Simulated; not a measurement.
Take MgTe in the wurtzite structure (space group P6_3mc, No. 186; a = 4.5609 Å, c = 7.4130 Å) as the base.

Structures relaxed with PBEsol (plane waves to 420 eV, PAW, scalar-relativistic without spin-orbit coupling).

Base:

Simulated powder pattern, Cu Kα1, λ = 1.54056 Å (kinematic, ideal powder, no thermal factors, no anomalous dispersion; the 14 strongest lines at most, above 2 %, up to 2θ = 90°):

```csv
2θ (°),I/Imax (%),hkl
22.49,45,(100)
23.99,37,(002)
25.53,100,(101)
33.12,24,(102)
39.48,41,(110)
43.15,43,(103)
46.73,36,(112)
47.61,18,(201)
59.91,16,(203)
63.51,15,(211)
64.77,8.1,(114)
67.41,11,(105)
74.14,17,(213)
76.76,8.2,(302)
```

It is then changed as follows: Pt takes the place of Te on all its sites, then cell and atoms are relaxed.

After the change:

Simulated powder pattern, Cu Kα1, λ = 1.54056 Å (kinematic, ideal powder, no thermal factors, no anomalous dispersion; the 14 strongest lines at most, above 2 %, up to 2θ = 90°):

```
2θ (°)  d (Å)  I/Imax (%)    hkl
------  -----  ----------  -----
23.08   3.851          50  (100)
28.91   3.086         100  (101)
34.75   2.579          24  (002)
40.55   2.223          47  (110)
42.13   2.143          21  (102)
50.56   1.804          22  (201)
54.44   1.684          40  (112)
58.76   1.570          14  (103)
66.72   1.401          20  (211)
73.76   1.284         8.2  (300)
74.85   1.268         7.9  (212)
84.19   1.149          12  (302)
87.34   1.116          11  (114)
87.80   1.111          10  (213)
```

The indices refer to each structure's own conventional cell; one index is shown for lines that coincide. The space group is now P6_3/mmc (No. 194).

Whether these cells are dynamically stable was not tested. As relaxed here, MgPt is a hypothetical phase, not in the database extracts checked. The final runs are not spin-polarised.

The program is a quantum-chemistry and plane-wave code.
